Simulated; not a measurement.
Response to strain in Sb2Te3

The parent structure is Sb$_{2}$Te$_{3}$ in the Bi2Te3 type structure (space group R-3m, No. 166; a = 4.2108 Å, c = 29.1909 Å (hexagonal axes)). Axes: x lies along a and z along c of the hexagonal cell.

Strains are applied to the cell and any free atomic positions relax; under biaxial strain the out-of-plane vector relaxes too.

Levels (PAW, earlier PAW set): PBEsol-D3(BJ) (420 eV, spin-orbit coupling left out); r2SCAN (500 eV, no spin-orbit coupling); HSE06 (420 eV, no spin-orbit coupling); PBEsol+SOC (420 eV, with spin-orbit coupling).

Band gaps by level, all at the geometries relaxed with PBEsol-D3(BJ):

| case | PBEsol-D3(BJ) | r2SCAN | HSE06 | PBEsol+SOC |
|---|---|---|---|---|
| base | zero | zero | zero | zero |
| biaxial strain +2.28 %, plane normal [001], relaxed out of plane | zero | zero | zero | zero |
| isotropic strain −2.45 % | zero | zero | – | zero |
| isotropic strain +3.67 % | zero | 0.16 eV | 0.29 eV | – |

Single points use the geometry relaxed with PBEsol-D3(BJ). HSE06 gaps are upper bounds (no full band path). The mesh was chosen for an insulator and is coarse for the gapless case. The spin-orbit shifts are approximate. With Sb and Te present, leaving out spin-orbit coupling can change the band edges. No phonon test of stability was made. The runs without spin-orbit coupling are not spin-polarised. Gaps under 0.05 eV, about the width of the smearing, are given as zero. A zero or small gap of Sb2Te3 can be the functional's error rather than a property of the material.
